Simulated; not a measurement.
**ZnInGaO4: response to strain**

Take an ordered model of ZnInGaO4 (space group R3m, No. 160) as the base: Ga and Zn fill separate layers here, while in the real crystal they share one site at random.

```xyz
7
Lattice="1.6553 0.9557 8.5874 -1.6553 0.9557 8.5874 0.0000 -1.9114 8.5874" Properties=species:S:1:pos:R:3 pbc="T T T"
In     0.0000     0.0000    25.6830
Ga     0.0000     0.0000     5.4847
Zn     0.0000     0.0000    20.1268
O      0.0000     0.0000     3.5168
O      0.0000     0.0000    22.6442
O      0.0000     0.0000     7.4357
O      0.0000     0.0000    18.1571
```

Cartesian axes are those of the cell as printed.

Strains are applied to the cell and any free atomic positions relax; under biaxial strain the out-of-plane vector relaxes too.

Calculations: r2SCAN (plane waves to 500 eV, PAW, no spin-orbit coupling).

Notes on the quantities. energy relative to the base: free energy F; pressure: mean of the normal stresses, compression positive.

```json
[
 {"change": "base", "energy relative to the base": "0 meV/atom", "band gap": "1.77 eV", "pressure": "0.00 GPa"},
 {"change": "biaxial strain −3.73 %, plane normal [001], relaxed out of plane", "energy relative to the base": "+33 meV/atom", "band gap": "1.79 eV", "pressure": "8.80 GPa"},
 {"change": "biaxial strain −1.21 %, plane normal [001], relaxed out of plane", "energy relative to the base": "+3.2 meV/atom", "band gap": "1.77 eV", "pressure": "2.49 GPa"},
 {"change": "biaxial strain −0.54 %, plane normal [001], relaxed out of plane", "energy relative to the base": "+0.6 meV/atom", "band gap": "1.77 eV", "pressure": "1.07 GPa"},
 {"change": "biaxial strain +4.09 %, plane normal [001], relaxed out of plane", "energy relative to the base": "[?]", "band gap": "1.55 eV", "pressure": "-6.25 GPa"},
 {"change": "isotropic strain −4.82 %", "energy relative to the base": "+163 meV/atom", "band gap": "2.36 eV", "pressure": "37.21 GPa"},
 {"change": "isotropic strain +2.22 %", "energy relative to the base": "[?]", "band gap": "1.52 eV", "pressure": "-10.26 GPa"},
 {"change": "uniaxial strain ε_yy = +1.02 %", "energy relative to the base": "+1.0 meV/atom", "band gap": "1.72 eV", "pressure": "-1.81 GPa"},
 {"change": "tensor shear ε_xz = +1.54 %", "energy relative to the base": "+2.2 meV/atom", "band gap": "1.75 eV", "pressure": "-0.03 GPa"}
]
```

What belongs in the blanks?


- biaxial strain +4.09 %, plane normal [001], relaxed out of plane, energy relative to the base: +30 meV/atom
- isotropic strain +2.22 %, energy relative to the base: +27 meV/atom

No phonon test of stability was made.

The program is an electronic-structure code.
